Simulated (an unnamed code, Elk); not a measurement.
An unnamed-code input for a self-consistent single point of RbTeO3 (Pm-3m, 5 atoms in the cell) (DFT, PBEsol with spin-orbit coupling, plane waves, PAW files made with PBE):

Unnamed-code input:
```yaml
crystal:
  lattice:
    - [4.167750, 0.000000, 0.000000]
    - [0.000000, 4.167750, 0.000000]
    - [0.000000, 0.000000, 4.167750]
  atoms:
    - { symbol: Rb, position_ang: [0.000000, 0.000000, 0.000000] }
    - { symbol: Te, position_ang: [2.083875, 2.083875, 2.083875] }
    - { symbol: O, position_ang: [2.083875, 2.083875, 0.000000] }
    - { symbol: O, position_ang: [0.000000, 2.083875, 2.083875] }
    - { symbol: O, position_ang: [2.083875, 0.000000, 2.083875] }
kpoints:
  mp_grid: { grid: [6, 6, 6] }
hamiltonian:
  xc: pbesol
  pseudopotentials: { paw: { folder: ./paw }, kind: paw_fr }
magnetization:
  noncollinear: true
  spin_orbit: true
scf:
  occupations: { method: gaussian, width: 0.0073 Ry }
output:
  forces: true
  eigenvalues: true
  stress: true
```

Problem. Give the Elk input for the same structure, mesh, smearing and functional.

Solution. This is the input that was run; spellings and numerical settings could be chosen otherwise.

```
tasks
  0

xctype
  22

spinorb
  .true.

tforce
  .true.

rgkmax
  7.5

gmaxvr
  18.0

lmaxapw
  10

lmaxo
  8

nxlo
  2

lorbcnd
  .true.

lradstp
  2

nrmtscf
  2.0

rmtscf
  0.84

lmaxi
  4

nempty
  10

stype
  0

swidth
  0.00367493

avec
    7.8759060559    0.0000000000    0.0000000000
    0.0000000000    7.8759060559    0.0000000000
    0.0000000000    0.0000000000    7.8759060559

sppath
  './'

atoms
  3   : nspecies
  'Rb.in'   : spfname
  1   : natoms; atposl, bfcmt below
  0.0000000000  0.0000000000  0.0000000000    0.0 0.0 0.0
  'Te.in'   : spfname
  1   : natoms; atposl, bfcmt below
  0.5000000000  0.5000000000  0.5000000000    0.0 0.0 0.0
  'O.in'   : spfname
  3   : natoms; atposl, bfcmt below
  0.5000000000  0.5000000000  0.0000000000    0.0 0.0 0.0
  0.0000000000  0.5000000000  0.5000000000    0.0 0.0 0.0
  0.5000000000  0.0000000000  0.5000000000    0.0 0.0 0.0

ngridk
  6 6 6
```

Basis settings and potentials, where a program has them, do not carry over. This input uses DFT, PBEsol, spin-orbit coupling in second variation, all-electron FP-LAPW, Elk's shipped species files, APW+lo basis with extra local orbitals. The width in Ry is rounded to four decimals.

The starting cell comes from a database of computed structures (which also holds hypothetical and non-ambient phases and stackings), without a prior relaxation at this level. Its lattice was rescaled by a random factor within 2.5 % of one.
